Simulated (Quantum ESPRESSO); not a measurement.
Input and output of a self-consistent single point for HgF (I4/mmm, 4 atoms in the cell) (Quantum ESPRESSO).

Computed with PBEsol, GBRV 1.5 ultrasoft (PBESOL) pseudopotentials (plane waves; Quantum ESPRESSO).

The change in words: lattice scaled by 0.98. Reference geometry:
```
CELL_PARAMETERS angstrom
     -1.79874     1.79874     5.42997
      1.79874    -1.79874     5.42997
      1.79874     1.79874    -5.42997
ATOMIC_POSITIONS crystal
  Hg 0.88452 0.88452 0.00000
  Hg 0.11548 0.11548 0.00000
  F  0.68815 0.68815 0.00000
  F  0.31185 0.31185 0.00000
```

Reference input (self-consistent single point, DFT, PBEsol, plane waves, GBRV 1.5 ultrasoft (PBESOL) pseudopotentials): ecutwfc = 40 Ry; ecutrho = 200 Ry; occupations = fixed; potentials = {Hg: hg_pbesol_v1.uspp.F.UPF, F: f_pbesol_v1.4.uspp.F.UPF}; K_POINTS = automatic 9 9 9 0 0 0; nbnd = 25; conv_thr = 1e-10 Ry; mixing_beta = 0.7. This run's input differs from it in these lines:

```diff
@@ -32,5 +32,5 @@
 CELL_PARAMETERS angstrom
-  -1.798740000     1.798740000     5.429968000
-   1.798740000    -1.798740000     5.429968000
-   1.798740000     1.798740000    -5.429968000
+  -1.762765000     1.762765000     5.321369000
+   1.762765000    -1.762765000     5.321369000
+   1.762765000     1.762765000    -5.321369000
```

The program printed (abridged):

```
     Self-consistent Calculation

     iteration #  1     ecut=    40.00 Ry     beta= 0.70

---- Real-time Memory Report at c_bands before calling an iterative solver
           114 MiB given to the printing process from OS
            80 MiB allocation reported by mallinfo(arena+hblkhd)
------------------

     total energy              =    -311.84827421 Ry
     estimated scf accuracy    <       0.47593434 Ry

     iteration #  2     ecut=    40.00 Ry     beta= 0.70

---- Real-time Memory Report at c_bands before calling an iterative solver
           187 MiB given to the printing process from OS
   [... lines left out ...]

---- Real-time Memory Report at c_bands before calling an iterative solver
           193 MiB given to the printing process from OS
           103 MiB allocation reported by mallinfo(arena+hblkhd)
------------------

     total energy              =    -312.09177096 Ry
     estimated scf accuracy    <          5.5E-10 Ry

     iteration # 10     ecut=    40.00 Ry     beta= 0.70

---- Real-time Memory Report at c_bands before calling an iterative solver
           193 MiB given to the printing process from OS
           104 MiB allocation reported by mallinfo(arena+hblkhd)
------------------
     End of self-consistent calculation

     highest occupied, lowest unoccupied level (ev):     7.1777    8.9348

!    total energy              =    -312.09177096 Ry
     estimated scf accuracy    <          2.9E-11 Ry

     convergence has been achieved in  10 iterations

     Forces acting on atoms (cartesian axes, Ry/au):

     atom    1 type  1   force =     0.00000000    0.00000000    0.00177865
     atom    2 type  1   force =    -0.00000000   -0.00000000   -0.00177865
     atom    3 type  2   force =     0.00000000    0.00000000   -0.01516988
     atom    4 type  2   force =     0.00000000    0.00000000    0.01516988

     Total force =     0.021600     Total SCF correction =     0.000017

          total   stress  (Ry/bohr**3)                   (kbar)     P=       81.69
   0.00035811  -0.00000000   0.00000000           52.68       -0.00        0.00
   0.00000000   0.00035811   0.00000000            0.00       52.68        0.00
  -0.00000000  -0.00000000   0.00094979           -0.00       -0.00      139.72

   JOB DONE.
```

The run converged in 10 iterations. Against the reference run the free energy goes up by 33.6 meV/atom, the pressure goes from 2.14 to 8.17 GPa, the largest force goes from 0.058 to 0.390 eV/Å and the gap on the mesh goes from 1.623 to 1.757 eV.

The starting cell comes from a database of computed structures (which also holds hypothetical and non-ambient phases and stackings), without a prior relaxation at this level. Its lattice was rescaled by a random factor within 2.5 % of one. For this run, on top of that: lattice scaled by 0.98. Spin-orbit coupling is off. With a pressure of about 8 GPa the cell is away from its equilibrium volume at this level.

Cost on one core of a shared machine: roughly 80 s.
